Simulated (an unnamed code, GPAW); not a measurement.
A GPAW input for a self-consistent single point of In₂Ag (I4/mcm, 6 atoms in the cell) (DFT LDA (Perdew-Wang 92), plane waves, GPAW PAW datasets LDA (gpaw-data 1.0.1)):

```python
from ase import Atoms
from ase.units import GPa
from gpaw import GPAW, PW, FermiDirac

atoms = Atoms(['In', 'In', 'In', 'In', 'Ag', 'Ag'],
              cell=[[-3.402070, 3.402070, 2.731652],
                    [3.402070, -3.402070, 2.731652],
                    [3.402070, 3.402070, -2.731652]],
              scaled_positions=[[0.345440, 0.154560, 0.500000],
                                [0.654560, 0.845440, 0.500000],
                                [0.154560, 0.654560, 0.809120],
                                [0.845440, 0.345440, 0.190880],
                                [0.750000, 0.750000, 0.000000],
                                [0.250000, 0.250000, 0.000000]],
              pbc=True)

calc = GPAW(mode=PW(600),
            xc='LDA',
            kpts=(5, 5, 5),
            occupations=FermiDirac(0.1),
            nbands=-12,
            convergence={'density': 1e-05},
            symmetry={'symmorphic': False, 'tolerance': 0.0005},
            maxiter=150,
            txt='-')

atoms.calc = calc

energy = atoms.get_potential_energy()
print('Energy (eV):', round(energy, 6))
forces = atoms.get_forces()
print('Forces (eV/Ang):')
print(forces.round(5))
stress = atoms.get_stress()
print('Stress (GPa, Voigt):', (stress / GPa).round(4))
```

Task: Write the same calculation as an input for the unnamed code.

Result: This is the input that was run; spellings and numerical settings could be chosen otherwise.

Unnamed-code input:
```yaml
crystal:
  lattice:
    - [-3.402070, 3.402070, 2.731652]
    - [3.402070, -3.402070, 2.731652]
    - [3.402070, 3.402070, -2.731652]
  atoms:
    - { symbol: In, position: [0.345440, 0.154560, 0.500000] }
    - { symbol: In, position: [0.654560, 0.845440, 0.500000] }
    - { symbol: In, position: [0.154560, 0.654560, 0.809120] }
    - { symbol: In, position: [0.845440, 0.345440, 0.190880] }
    - { symbol: Ag, position: [0.750000, 0.750000, 0.000000] }
    - { symbol: Ag, position: [0.250000, 0.250000, 0.000000] }
kpoints:
  mp_grid:
    grid: [5, 5, 5]
hamiltonian:
  xc: lda
  pseudopotentials:
    paw: { folder: ./paw }
    kind: paw
scf:
  occupations:
    method: fermi_dirac
    width: 0.0073 Ry
output:
  forces: true
  eigenvalues: true
  stress: true
```

Basis, cutoffs, solver keys and any potentials are the target program's own. This input uses DFT, LDA (PW92), plane waves, PAW files made with PBE. LDA parametrisations can differ slightly between programs. The width in Ry is rounded to four decimals.

The starting cell comes from a database of computed structures (which also holds hypothetical and non-ambient phases and stackings), without a prior relaxation at this level. For this run, on top of that: lattice scaled by 0.98.
